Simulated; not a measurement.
Cell of (MgO)6/(TiN)6 rock salt (001) superlattice on MgO -1.0%, relaxed at this level with a, b, angles of the cell held:

```yaml
crystal:
  lattice:
    - [2.97768, 0.00000, 0.00000]
    - [0.00000, 2.97768, 0.00000]
    - [0.00000, 0.00000, 25.76964]
  atoms:
    - { symbol: Mg, position: [0.00000, 0.00000, 0.00041] }
    - { symbol: O, position: [0.50000, 0.50000, 0.00054] }
    - { symbol: Mg, position: [0.50000, 0.50000, 0.08368] }
    - { symbol: O, position: [0.00000, 0.00000, 0.08367] }
    - { symbol: Mg, position: [0.00000, 0.00000, 0.16678] }
    - { symbol: O, position: [0.50000, 0.50000, 0.16678] }
    - { symbol: Mg, position: [0.50000, 0.50000, 0.24989] }
    - { symbol: O, position: [0.00000, 0.00000, 0.24989] }
    - { symbol: Mg, position: [0.00000, 0.00000, 0.33299] }
    - { symbol: O, position: [0.50000, 0.50000, 0.33299] }
    - { symbol: Mg, position: [0.50000, 0.50000, 0.41625] }
    - { symbol: O, position: [0.00000, 0.00000, 0.41613] }
    - { symbol: Ti, position: [0.00000, 0.00000, 0.50551] }
    - { symbol: N, position: [0.50000, 0.50000, 0.50057] }
    - { symbol: Ti, position: [0.50000, 0.50000, 0.58489] }
    - { symbol: N, position: [0.00000, 0.00000, 0.58446] }
    - { symbol: Ti, position: [0.00000, 0.00000, 0.66555] }
    - { symbol: N, position: [0.50000, 0.50000, 0.66789] }
    - { symbol: Ti, position: [0.50000, 0.50000, 0.75112] }
    - { symbol: N, position: [0.00000, 0.00000, 0.74878] }
    - { symbol: Ti, position: [0.00000, 0.00000, 0.83178] }
    - { symbol: N, position: [0.50000, 0.50000, 0.83221] }
    - { symbol: Ti, position: [0.50000, 0.50000, 0.91116] }
    - { symbol: N, position: [0.00000, 0.00000, 0.91609] }
```

All values below come from PBE (plane waves to 420 eV, PAW). No spin–orbit coupling; the runs are not spin-polarised. Its k-point mesh 12×12×2, Fermi–Dirac width 0.05 eV.

Question: Give the plane-averaged electrostatic potential energy of an electron along the normal (the smooth PAW potential), about its mean over the cell.

Answer: 
```
z (Å) | V (eV)
    0.000 | ## -8.98
    0.286 | ######## -5.08
    0.429 | ############### -1.04
    0.716 | ########################## 6.19
    0.859 | ############################# 7.54
    1.145 | ############################# 8.10
    1.288 | ############################# 7.63
    1.575 | ###################### 3.64
    1.718 | ################ -0.46
    2.004 | #### -7.78
    2.147 | ## -9.06
    2.434 | ######## -5.06
    2.577 | ############### -0.99
    2.863 | ########################## 6.21
    3.006 | ############################# 7.53
    3.293 | ############################# 8.07
    3.436 | ############################# 7.59
    3.722 | ###################### 3.49
    3.865 | ############### -0.64
    4.152 | #### -7.88
    4.295 | ## -9.07
    4.581 | ######## -4.90
    4.724 | ############### -0.82
    5.011 | ########################### 6.30
    5.154 | ############################# 7.56
    5.440 | ############################# 8.06
    5.583 | ############################# 7.56
    5.870 | ###################### 3.33
    6.013 | ############### -0.82
    6.299 | ### -7.97
    6.442 | ## -9.07
    6.729 | ######### -4.74
    6.872 | ############### -0.64
    7.158 | ########################### 6.38
    7.301 | ############################# 7.59
    7.588 | ############################# 8.05
    7.731 | ############################# 7.53
    8.017 | ##################### 3.17
    8.160 | ############### -0.99
    8.447 | ### -8.06
    8.590 | ## -9.06
    8.876 | ######### -4.59
    9.019 | ################ -0.46
    9.306 | ########################### 6.47
    9.449 | ############################# 7.63
    9.735 | ############################# 8.06
    9.878 | ############################# 7.54
   10.165 | ##################### 3.11
   10.308 | ############### -1.04
   10.594 | ### -8.03
   10.737 | ## -8.98
   11.024 | ######### -4.40
   11.167 | ################ -0.23
   11.453 | ########################### 6.75
   11.596 | ############################# 7.94
   11.883 | ############################## 8.37
   12.026 | ############################# 7.68
   12.312 | ##################### 2.90
   12.455 | ############### -1.06
   12.742 | ### -8.01
   12.885 | # -9.57
   13.171 | #### -7.78
   13.314 | ######## -4.96
   13.601 | ################### 1.44
   13.744 | ####################### 3.85
   14.030 | ########################### 6.31
   14.173 | ########################## 5.77
   14.460 | ################## 1.09
   14.603 | ############ -2.60
   14.889 | ## -8.90
   15.032 |  -10.14
   15.319 | #### -7.58
   15.462 | ######### -4.32
   15.748 | ##################### 2.75
   15.891 | ######################### 5.09
   16.178 | ########################### 6.41
   16.321 | ######################### 5.28
   16.607 | ################# 0.22
   16.750 | ########### -3.32
   17.037 | ## -9.06
   17.180 |  -10.00
   17.466 | ##### -6.94
   17.609 | ########### -3.46
   17.896 | ####################### 3.92
   18.039 | ########################## 6.20
   18.325 | ############################ 7.23
   18.468 | ########################## 6.20
   18.755 | ################# 0.46
   18.898 | ########### -3.46
   19.184 | # -9.27
   19.327 |  -10.00
   19.614 | ###### -6.65
   19.757 | ########### -3.32
   20.043 | ###################### 3.21
   20.186 | ######################### 5.28
   20.473 | ########################### 6.34
   20.616 | ######################### 5.09
   20.902 | ############### -0.61
   21.045 | ######### -4.32
   21.332 | # -9.67
   21.475 |  -10.14
   21.761 | ###### -6.19
   21.904 | ############ -2.60
   22.191 | ####################### 4.03
   22.334 | ########################## 5.77
   22.620 | ######################### 5.57
   22.763 | ####################### 3.85
   23.050 | ############## -1.66
   23.193 | ######## -4.96
   23.479 | # -9.46
   23.622 | # -9.57
   23.909 | ######## -4.98
   24.052 | ############### -1.06
   24.338 | ########################## 5.97
   24.481 | ############################# 7.68
   24.767 | ############################## 8.44
   24.911 | ############################# 7.94
   25.197 | ####################### 3.92
   25.340 | ################ -0.23
   25.626 | #### -7.64
```
